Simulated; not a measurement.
Data:

```xyz
2
Lattice="0.0283 1.8043 1.7698 1.8043 0.0283 1.7698 1.8326 1.8326 0.0000" Properties=species:S:1:pos:R:3 pbc="T T T"
C      0.0000     0.0000     0.0011
C      0.9163     0.9163     0.8838
```

Method: PBE, rigid bands, earlier PAW set (plane waves, scalar-relativistic). Condition of this run: uniaxial stress along [110] of -33 GPa (compression positive) (the target of the relaxation). How the cell was made: cell and atoms relaxed with PBEsol, then loaded as said.

Problem. Predict the diagonal elements (xx, yy, zz) of the conductivity mass tensor of dilute electrons at 300 K, n e² τ σ⁻¹, where σ⁻¹ is the inverse of the full conductivity tensor.

Solution. 0.34 (xx), 0.34 (yy), 2.2 (zz) mₑ. The equal xx and yy don't mean an isotropic plane: the principal axes in it are [110] and [1-10], and electrons are lighter along [110].

Problem. What are the same diagonal elements for dilute holes at 300 K?

Solution. 0.35 (xx), 0.35 (yy), 0.66 (zz) mₑ. Holes too are lighter along [110] than along [1-10].

Problem. And the band gap?

Solution. 3.53 eV at this level; semilocal functionals usually fall short of the measured gap.

Rigid bands, one relaxation time for all states, no polarons. Spin-orbit coupling is left out. Geometry: cell and atoms relaxed with PBEsol.
